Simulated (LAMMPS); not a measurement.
Molecular dynamics of 320 Au atoms arriving one at a time, 3 ps apart with 0.2 eV each, on 1065 Å² of the (001) face of Au (fcc) held at 670 K.

Level of theory: classical MD, pair style meam, file library.meam (library.meam-Au); code LAMMPS.

```json
{
  "crystalline_share_of_the_atoms_inside_the_film": "1.0",
  "mean_coordination_inside_the_film": "11.8",
  "mean_height_of_the_film": "5.7 Å",
  "rms_roughness": "1.1 Å",
  "share_of_arrivals_that_stuck": "320 of 320",
  "share_of_arrivals_found_in_the_old_top_layer": "13 of 320",
  "substrate_atoms_found_in_the_film": "13",
  "film_grown": "crystalline",
  "cost": "very roughly 50 core-minutes"
}
```

Potential: file library.meam of the LAMMPS distribution; its header cites Baskes, Phys Rev B, 46, 2727-2742 (1992).

Caution: growth rates of MD are many orders above those of real deposition. Caution: the potential MEAM library.meam-Au is a first-neighbour MEAM set with a 4 Å cutoff, used here without a parameter file and away from the static properties it was fitted to.
